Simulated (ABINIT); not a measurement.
**Short convergence ladders for AlN (R3m, 2 atoms in the cell)**

```
AlN
1.0
    0.00000     2.20095     2.20095
    2.20095     0.00000     2.20095
    2.20095     2.20095     0.00000
Al N
1 1
Direct
  0.00656   0.00656   0.00656
  0.25000   0.25000   0.25000
```

Base method: PBEsol, norm-conserving pseudopotentials (PseudoDojo nc-sr-04 PBEsol standard) (plane waves; ABINIT 10.0.3).

Base settings: pseudos = [Al.upf, N.upf]; ecut = 42 Ha; ixc = -116133; occopt = 3; tsmear = 0.05 eV; ngkpt = 6 6 6; nshiftk = 1; shiftk = 0 0 0; potentials = PseudoDojo nc-sr-04 PBEsol standard; nband = 9.

The count of work is k-points × plane waves × bands × iterations; it is no time. 

**Shifted k-point meshes**

In this ladder: shiftk = 0.5 0.5 0.5.

Only quantities that move along the ladder and can be compared are tabulated.

```tsv
ngkpt	free energy less the last step's (meV/atom)	pressure (GPa)	largest difference of a force vector from the last step's (eV/Å)	count of work / last
2 2 2	37.43	-2.30	0.490	0.0026
4 4 4	0.89	-3.00	0.033	0.013
6 6 6	0.07	-3.02	0.003	0.036
8 8 8	0.01	-3.02	0.000	0.078
10 10 10	0.00	-3.02	0.000	0.14
12 12 12	0.00	-3.02	0.000	0.24
15 15 15	0.00	-3.02	0.000	0.45
18 18 18	0.00	-3.02	0.000	0.74
20 20 20	0.00	-3.02	0.000	1.0
```

Coarsest ngkpt that holds the forces within 0.02 eV/Å of the last step, with all finer ones: 6 6 6, at 0.036 of the last step's count of work; the step before is off by 0.033 eV/Å.

Coarsest ngkpt that holds the pressure within 0.1 GPa of the last step, with all finer ones: 4 4 4, at 0.013 of the last step's count of work; the step before is off by 0.72 GPa.

Coarsest ngkpt that holds the free energy within 2 meV/atom of the last step, with all finer ones: 4 4 4, at 0.013 of the last step's count of work; the step before is off by 37 meV/atom.

**The width of Fermi-Dirac smearing**

The mesh stays at the base's, so the ladder's end is converged at best in this setting alone.

Only quantities that move along the ladder and can be compared are tabulated.

```tsv
tsmear	free energy less the last step's (meV/atom)	pressure (GPa)	largest difference of a force vector from the last step's (eV/Å)
1 eV	-96.55	-0.42	0.020
0.5 eV	-3.84	-2.91	0.002
0.2 eV	-0.01	-3.02	0.000
0.1 eV	0.00	-3.02	0.000
0.02 eV	0.00	-3.02	0.000
```

Widest tsmear that holds the free energy within 2 meV/atom of the last step, with all finer ones: 0.2 eV; the step before is off by 3.8 meV/atom.

Widest tsmear that holds the forces within 0.01 eV/Å of the last step, with all finer ones: 0.5 eV; the step before is off by 0.020 eV/Å.

Widest tsmear that holds the pressure within 0.2 GPa of the last step, with all finer ones: 0.5 eV; the step before is off by 2.6 GPa.

**The SCF threshold**

In this ladder: tolvrs = default.

The mesh stays at the base's, so the ladder's end is converged at best in this setting alone.

Only quantities that move along the ladder and can be compared are tabulated.

| toldfe | pressure (GPa) | count of work / last |
|---|---|---|
| 0.0037 Ha | -3.11 | 0.29 |
| 0.00037 Ha | -3.11 | 0.29 |
| 3.7e-05 Ha | -3.00 | 0.35 |
| 3.7e-06 Ha | -3.00 | 0.35 |
| 3.7e-07 Ha | -3.03 | 0.41 |
| 3.7e-09 Ha | -3.02 | 0.53 |
| 3.7e-12 Ha | -3.02 | 0.65 |
| 3.7e-14 Ha | -3.02 | 1.0 |

Coarsest toldfe that holds the pressure within 0.05 GPa of the last step, with all finer ones: 3.7e-05 Ha, at 0.35 of the last step's count of work; the step before is off by 0.09 GPa.

On the base run: the starting cell has typed, rounded lattice constants, without a prior relaxation at this level. Its lattice was rescaled by up to half a per cent. The crystal is zinc-blende AlN, not the stable wurtzite form. One atom was moved a little off its site on purpose, which lowers the symmetry to R3m. In the base run, with a pressure of about -3 GPa the cell is away from its equilibrium volume at this level.
